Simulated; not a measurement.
**Ir: response to strain**

Start from Ir in the fcc (Cu type) structure (space group Fm-3m, No. 225; a = 3.872 Å; relaxed with 0.1 eV smearing). Axes: x, y, z lie along the cube axes.

Strains are applied to the cell and any free atomic positions relax; under biaxial strain the out-of-plane vector relaxes too; under stress the whole cell relaxes.

Level of theory: Kohn–Sham DFT with the PBE functional, run with PAW and 420 eV plane waves, scalar-relativistic without spin-orbit coupling.

Notes on the quantities. energy relative to the base: free energy F; pressure: mean of the normal stresses, compression positive.

| change | energy relative to the base | volume per atom | pressure |
|---|---|---|---|
| base | 0 meV/atom | 14.51 Å³ | 0.0 GPa |
| biaxial strain −3.74 %, plane normal [001], relaxed out of plane | … | 13.86 Å³ | 19.0 GPa |
| biaxial strain −0.74 %, plane normal [001], relaxed out of plane | +3.2 meV/atom | 14.38 Å³ | 3.2 GPa |
| isotropic strain +3.37 % | +140 meV/atom | 16.02 Å³ | -26.6 GPa |
| uniaxial strain ε_xx = −4.46 % | … | 13.86 Å³ | 18.2 GPa |
| uniaxial strain ε_xx = −2.89 % | +23 meV/atom | 14.09 Å³ | 11.1 GPa |
| uniaxial strain ε_xx = +5.96 % | +82 meV/atom | 15.37 Å³ | -16.6 GPa |
| uniaxial stress, 3 GPa tension along x | +0.9 meV/atom | 14.55 Å³ | – |
| uniaxial stress, 8 GPa tension along x | +6.6 meV/atom | … | – |
| tensor shear ε_xz = +0.53 % | +1.3 meV/atom | 14.51 Å³ | 0.1 GPa |

### Question
What belongs in the blanks?

### Answer

- biaxial strain −3.74 %, plane normal [001], relaxed out of plane, energy relative to the base: +90 meV/atom
- uniaxial strain ε_xx = −4.46 %, energy relative to the base: +58 meV/atom
- uniaxial stress, 8 GPa tension along x, volume per atom: 14.63 Å³

Stability under load was not tested beyond the relaxation. All final runs are without spin polarisation.
